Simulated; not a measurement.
Structures of equal composition on the (100) surface of rock-salt TaC: Sc on all Ta sites of the second plane; Sc on all Ta sites of the top plane. The slabs share one bottom face, and each structure is named by its start. These are constructed structures in small cells; real faces may alloy, dewet or reconstruct in larger ones, and not all known structures of the face are among them. Slabs of 12 atoms per 1x1 cell, Fermi-Dirac smearing of 0.1 eV. Bottom of the slabs: a bare face, its two planes held. Relaxed from the named starts with such symmetry as they have, on meshes of like density; energies extrapolated to zero smearing; no spin-orbit coupling, no U. Spin-polarised runs, if any, are marked in brackets, and their order is one that fits the cell; the others ran without spin.

Host crystal: rock-salt TaC, a metal or without a clear band gap (PBE).

Method: PBE (plane waves to 420 eV, PAW).

Problem. Put the candidates in order of energy per 1x1 cell, lowest first, for PBE.

Solution. Sc on all Ta sites of the second plane (0.000 eV), Sc on all Ta sites of the top plane (0.388 eV)
